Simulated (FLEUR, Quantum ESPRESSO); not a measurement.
One structure in several programs: TbTl₃ (Pm-3m, 4 atoms in the cell)

Self-consistent single point.

```
TbTl3
1.0
    4.72212     0.00000     0.00000
    0.00000     4.72212     0.00000
    0.00000     0.00000     4.72212
Tb Tl
1 3
Direct
  0.00000   0.00000   0.00000
  0.00000   0.50000   0.50000
  0.50000   0.00000   0.50000
  0.50000   0.50000   0.00000
```
Moments meant for the start (each program seeds them in its own way; μB, in the order of the atoms Tb Tl Tl Tl): 6.0 0.0 0.0 0.0.

All programs got the same cell, k-point mesh and kind of occupations, and a spin-polarised start with the moment on Tb (5.0 μB in FLEUR; in FLEUR's words: jspins = 2; fermiSmearingEnergy = 0.00183747 Htr; mesh (inpgen div1-3) = 5 5 5); potentials, basis and cutoffs are each program's usual ones.

```csv
code,model,size of the net moment (μB/atom),cutoff
FLEUR,"LDA (Perdew-Zunger), all-electron FLAPW (FLEUR), scalar-relativistic valence",1.44,Kmax 3.8 1/bohr
Quantum ESPRESSO,"LDA (PZ), SSSP 1.1.2 efficiency (PBE) pseudopotentials",1.46,50 Ry
```

The spread over the programs that give each value: size of the net moment within 0.02 μB/atom.

The starting cell comes from a database of computed structures (which also holds hypothetical and non-ambient phases and stackings), without a prior relaxation at this level. On FLEUR's run: Spin-orbit coupling is off. With one magnetic atom in the cell only a parallel order is possible. With U or open f shells several self-consistent states can exist. The f electrons are in the valence without U or exact exchange, which can misplace them near the Fermi level. Spin-orbit terms, which matter for f shells, are left out. Values depend on the basis (sphere radii, cutoffs, local orbitals), which need not be converged.

Question: Why do the programs differ, and what cannot be compared?

Answer: Differences of this kind can come from the potentials, where these differ, and from what each basis and cutoff leave unconverged. The zero of total energies and Fermi levels follows the potentials and each program's conventions, so they are not compared here. FLEUR treats all electrons, but the usual bases taken here (sphere radii, linearisation, local orbitals, empty states) were not tested for convergence, so the values are no reference for the others. Site moments depend on each program's spheres or projections; the total moment of the cell does not.

Left out of this page: unnamed code (with a known weakness of the program); GPAW and Elk (failed or unconverged).
